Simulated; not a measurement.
Surface: C(111) 1x1 surface, 12 top atoms, 3 bilayers, bottom bilayer H-capped and fixed, every top atom capped by H; cell 7.5 x 8.7 Å; two neighbouring H replaced by NH2; about 5 Å thick over the host's atoms, 36 atoms held. Level of theory: PBE-D3(BJ) (plane waves to 420 eV, PAW). k mesh 2 x 1 x 1. The slab states were run without spin polarisation. No Hubbard U. Results hold for this slab, coverage and mesh. All energies are electronic energies at 0 K, without vibrations. Each state was relaxed from one prepared geometry.

End state of this step: NH3 attacks the fragment of DMZ (once exchanged) and alkane forms. Atoms near the product:

```
atom    x (Å)  y (Å)   z (Å)
------  -----  -----  ------
C(15)   7.543  4.361   6.716
H(29)   7.533  4.383   7.819
H(46)   3.821  2.163   7.822
H(61)   3.828  6.580   7.791
H(77)   6.209  2.177   7.809
C(78)   5.039  4.356   6.703
H(92)   5.035  4.354   7.803
H(93)   6.290  6.535   7.804
N(94)   2.614  4.387   8.260
H(96)   9.628  3.578   8.614
N(97)   8.745  2.115   8.254
H(99)   7.793  1.942   8.568
Zn(a0)  2.563  5.814   9.366
C(a5)   5.966  4.047  10.631
H(a6)   5.104  3.821   9.992
H(a7)   6.887  4.001  10.038
H(a8)   6.019  3.320  11.450
N(b0)   2.592  7.291  10.450
H(b1)   5.854  5.056  11.047
H(b2)   1.758  7.387  11.032
H(b3)   3.388  7.321  11.089
```

Question: What energy does it take to move CH4 into the gas, one a cell, with the surface relaxed behind it, and what are its closest contacts before it leaves?

Answer: 0.20 eV. Its closest contacts to the rest of the cell: H(a6)...H(92) 2.25 Å, H(a7)...H(29) 2.34 Å, H(a7)...H(99) 2.69 Å.

Here DMZ is dimethylzinc.
